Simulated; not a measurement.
Some atoms of an NVE trajectory of SiC (zinc blende; 3C polytype), cell Si32C32, begun in the crystal structure, above the temperature where the real material changes phase or loses its order [in the run: it stayed crystalline; mean temperature 2379 K (target 2500 K); density 3.02 g/cm³, volume +6 % from the start crystal's; mean pressure -0.5 GPa against a target of 0; under uneven stress (diagonal components 0.9 GPa apart)]; time step 1.0 fs, velocity Verlet. The numbers are results of PBE (plane waves, PAW), not measurements. On the run's last frame a denser k-mesh moved the forces by 0.096 eV/Å rms, the static pressure by 0.07 GPa and the free energy by -56 meV/atom, which is about how far such values are converged.

```csv
atom,mass (u),x y z (Å),v (Å/fs),F (eV/Å)
Si15,28.085,2.44720 -0.20278 6.81081,0.006075 -0.005057 -0.011557,-0.8889 -1.9259 1.4131
Si38,28.085,4.58051 2.04478 2.43807,-0.001362 0.007948 0.004460,0.5372 -0.9318 -0.9746
Si47,28.085,7.05119 -0.36873 6.65222,0.008940 -0.013921 0.001348,-1.4968 0.9593 2.0411
C60,12.011,7.98380 7.34192 7.87400,-0.015240 0.009968 -0.010016,-0.2441 1.2609 -0.9487
```

Problem. Give their positions one step later.

Solution. x' = x + vΔt + FΔt²/(2m), with 1 eV/(Å·u) = 0.0096485 Å/fs².
| atom | x' y' z' (Å) |
|---|---|
| Si15 | 2.45312 -0.20816 6.79950 |
| Si38 | 4.57924 2.05257 2.44236 |
| Si47 | 7.05987 -0.38249 6.65392 |
| C60 | 7.96846 7.35239 7.86360 |
